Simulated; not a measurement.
Take ZnGeP$_{2}$ in the chalcopyrite structure (space group I-42d, No. 122) as the base.

```
ZnGeP2
1.0
   -2.71208     2.71208     5.35482
    2.71208    -2.71208     5.35482
    2.71208     2.71208    -5.35482
Zn Ge P
2 2 4
Direct
  0.75000   0.25000   0.50000
  0.00000   0.00000   0.00000
  0.25000   0.75000   0.50000
  0.50000   0.50000   0.00000
  0.12664   0.12500   0.50164
  0.62336   0.62500   0.49836
  0.37500   0.87336   0.99836
  0.87500   0.37664   0.00164
```

Levels (PAW, earlier PAW set): PBEsol (420 eV, without spin-orbit coupling); HSE06 (420 eV, without spin-orbit coupling).

Its gap is 1.07 eV with PBEsol and 1.85 eV with HSE06.

One thing is altered: Si takes the place of Ge on all its sites, then cell and atoms are relaxed.

With PBEsol the gap becomes 1.16 eV.

Task: If the HSE06 correction stayed the same, what would the HSE06 gap be, and what does the HSE06 run give?

Result: A rigid correction of +0.78 eV gives 1.94 eV. The HSE06 run gives 1.95 eV, so the two effects roughly add.

Single points use the geometry relaxed with PBEsol. The hybrid gap comes from the SCF mesh plus the semilocal run's edge points and a few special points and is an upper bound. No phonon test of stability was made.
